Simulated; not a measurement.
A structure of MgI2 on MgI2 (MgI2 octahedral (1T); facing atoms over hollows or bridges) off equilibrium:

```yaml
crystal:
  lattice:
    - [4.13330, 0.00000, 0.00000]
    - [-2.06665, 3.57955, 0.00000]
    - [0.00000, 0.00000, 28.10000]
  atoms:
    - { symbol: I, position: [0.66667, 0.33333, 0.32028] }
    - { symbol: Mg, position: [0.00000, 0.00000, 0.38078] }
    - { symbol: I, position: [0.33333, 0.66667, 0.44128] }
    - { symbol: I, position: [0.66667, 0.66667, 0.55872] }
    - { symbol: Mg, position: [0.33333, 0.00000, 0.61922] }
    - { symbol: I, position: [0.00000, 0.33333, 0.67972] }
```

Level of theory: PBE+D3(BJ) (plane waves to 420 eV, PAW). Spin–orbit coupling is left out. Its k-point mesh 9×9×1, Fermi–Dirac width 0.01 eV. A dipole correction is on.

**Question.** What forces act on the atoms (eV/Å, in the order given)?

**Answer.** 
```
atom      Fx      Fy      Fz
----  ------  ------  ------
I1    -0.006  -0.003   0.102
Mg2    0.010  -0.006  -0.022
I3    -0.200   0.009  -0.445
I4     0.200   0.009   0.446
Mg5   -0.010  -0.006   0.022
I6     0.006  -0.003  -0.102
```
